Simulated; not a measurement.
Take BN in the zinc blende structure (space group F-43m, No. 216; a = 3.6247 Å) as the base.

It is then changed as follows: a hydrostatic pressure of 10 GPa.

Levels (PAW): PBE (420 eV, without spin-orbit coupling); r2SCAN (500 eV, spin-orbit coupling left out).

The geometry is relaxed with PBE.

| Quantity | Result |
|---|---|
| PBE lowest conduction level above the VBM at special points | X 4.49 eV; K 6.97 eV; U 6.97 eV; Γ 8.92 eV |
| PBE smallest direct gap | 8.92 eV |
| PBE electron mass | 0.90 mₑ along k, 0.30 mₑ across (at X) |

What does r2SCAN give at this geometry for the lowest conduction level above the VBM at special points, smallest direct gap and electron mass?

The lowest conduction level above the VBM at special points goes from X 4.49 eV; K 6.97 eV; U 6.97 eV; Γ 8.92 eV to X 5.02 eV; K 7.58 eV; U 7.58 eV; Γ 9.65 eV; the smallest direct gap grows by 0.738 eV to 9.65 eV; the electron mass becomes 0.87 mₑ along k, 0.29 mₑ across (at X) (PBE: 0.90 mₑ along k, 0.30 mₑ across (at X)).

Single points use the geometry relaxed with PBE. Their cutoffs differ, which shifts pressures a little. Load acts through the strain it causes; cell and atoms are relaxed under it. Effective masses come from finite differences of ±0.01 Å⁻¹. Along k means along the line from Γ to the band edge. No phonon test of stability was made. No other phases were tried under pressure.
